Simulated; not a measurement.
Zr2InN, pressure series

Base system: Zr2InN (space group P6_3/mmc, No. 194; a cell from a computed database, its experimental status unchecked).

```cif
data_In2N2Zr4
_chemical_formula_sum 'Zr4 In2 N2'
_space_group_name_H-M_alt 'P 1'
_space_group_IT_number 1
_cell_length_a 3.26184
_cell_length_b 3.26184
_cell_length_c 14.79868
_cell_angle_alpha 90.000
_cell_angle_beta 90.000
_cell_angle_gamma 120.000
loop_
_space_group_symop_operation_xyz
  'x, y, z'
loop_
_atom_site_label
_atom_site_type_symbol
_atom_site_fract_x
_atom_site_fract_y
_atom_site_fract_z
_atom_site_occupancy
Zr1 Zr 0.66667 0.33333 0.91634 1
Zr2 Zr 0.33333 0.66667 0.08366 1
Zr3 Zr 0.33333 0.66667 0.41634 1
Zr4 Zr 0.66667 0.33333 0.58366 1
In1 In 0.66667 0.33333 0.25000 1
In2 In 0.33333 0.66667 0.75000 1
N1 N 0.00000 0.00000 0.00000 1
N2 N 0.00000 0.00000 0.50000 1
```

Cell and atoms are relaxed at each pressure.

Method: PBEsol, no spin-orbit coupling.

Notes on the quantities. enthalpy: H = E + PV relative to the base's energy.

| variant | lattice parameter a | enthalpy | c/a ratio |
|---|---|---|---|
| base | 3.262 Å | – | 4.537 |
| pressure 0.3 GPa | 3.260 Å | +0.03 eV/atom | 4.537 |
| pressure 0.7 GPa | ___ | +0.07 eV/atom | 4.537 |
| pressure 1.5 GPa | 3.251 Å | +0.16 eV/atom | 4.537 |
| pressure 3 GPa | 3.240 Å | +0.32 eV/atom | 4.537 |
| pressure 5 GPa | 3.227 Å | +0.52 eV/atom | 4.538 |
| pressure 7.5 GPa | 3.211 Å | +0.78 eV/atom | 4.539 |

**Question.** Some entries are withheld; estimate them.

**Answer.** 
- pressure 0.7 GPa, lattice parameter a: 3.257 Å

Load acts through the strain it causes; cell and atoms are relaxed under it. Whether these cells are dynamically stable was not tested. No other phases were tried under pressure. The final runs are not spin-polarised.
